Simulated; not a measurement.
Ge in the zinc blende type, held in plane at the (110) lattices named and relaxed along the normal. Left out are strains over 5 % and unequal in-plane strains.

Methods: PBE (plane waves to 420 eV, PAW); r2SCAN (plane waves to 500 eV, PAW); PBE with spin-orbit coupling (plane waves to 420 eV, PAW); HSE06 (plane waves to 420 eV, PAW); HSE06 with spin-orbit coupling (plane waves to 420 eV, PAW). Geometries and values that name no level are of the first. Values not marked SOC have no spin–orbit coupling; PBE gaps are too small against experiment. HSE06 ran on meshes of its own (5×4×5, 4×3×4); its edges and gaps are taken over the mesh and over extra points off it, mostly where PBE has its edges.

| in-plane lattice of | in-plane strain (%) | strain along the normal (%) |
|---|---|---|
| GaAs -3 % | -3.230 | 1.88 |
| GaAs -2 % | -2.230 | 1.26 |
| MgS | -1.100 | withheld |
| InP -2 % | 1.390 | -0.56 |
| CdS | 2.860 | -1.09 |
| InP | 3.460 | -1.22 |
| HgS | 4.020 | -1.39 |

Problem. Fit y = a + b x to the rows shown by least squares, with x the second column and y the third, and predict the withheld row.

Solution. The fit gives a = 0.289 and b = -0.455, with a root-mean-square miss of 0.127 on the rows shown. At x = -1.100 it predicts 0.79; the run gives 0.61, a miss of +0.18.
